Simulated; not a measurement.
Consider CaZrF6 (space group Fm-3m, No. 225; a = 8.5108 Å as relaxed with PBEsol without load; the starting cell is from a computed database, its experimental status unchecked).

One thing is altered: a hydrostatic pressure of 0.3 GPa.

Levels (PAW): PBEsol (420 eV, no spin-orbit coupling); PBEsol+SOC (420 eV, with spin-orbit coupling).

The geometry is relaxed with PBEsol.

| Property | Result |
|---|---|
| PBEsol lowest conduction level above the VBM at special points | Γ 7.02 eV; X 7.06 eV; K 7.16 eV; U 7.16 eV |
| PBEsol pressure | 0.30 GPa |
| PBEsol width of the top valence band | 0.17 eV |

With PBEsol+SOC at the same geometry, the lowest conduction level above the VBM at special points becomes Γ 6.98 eV; X 7.04 eV; K 7.14 eV; U 7.14 eV (PBEsol: Γ 7.02 eV; X 7.06 eV; K 7.16 eV; U 7.16 eV); the pressure is still 0.30 GPa; the width of the top valence band hardly moves (0.18 eV against 0.17 eV with PBEsol). The threefold valence maximum splits by Δso ≈ 32 meV.

Single points use the geometry relaxed with PBEsol. Differences between runs with and without spin-orbit coupling are approximate. The levels and masses belong to the bands next to the band gap. Load acts through the strain it causes; cell and atoms are relaxed under it. Whether these cells are dynamically stable was not tested.
